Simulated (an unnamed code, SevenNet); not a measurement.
# Sr2Sb (I4/mmm, No. 139): properties by level of theory

| level (code) | lattice parameter a (Å) | c axis length (Å) | formation enthalpy (eV/atom) |
|---|---|---|---|
| SevenNet-0 | 5.023 | 18.077 | -0.897 |
| SevenNet-l3i5 | 5.069 | 17.925 | -0.852 |
| LDA (unnamed code) | 4.878 | 17.417 | -0.933 |
| PBE-D3(BJ) (unnamed code) | 4.959 | 17.649 | -0.893 |
| r²SCAN (unnamed code) | 5.043 | 17.810 | -1.054 |
| r²SCAN+rVV10 (unnamed code) | 5.008 | 17.743 | -1.060 |

The unnamed code's density-functional and Hartree–Fock values are scalar-relativistic unless marked +SOC, with PAW data made under PBE.

The unnamed code is a program for electronic structure.
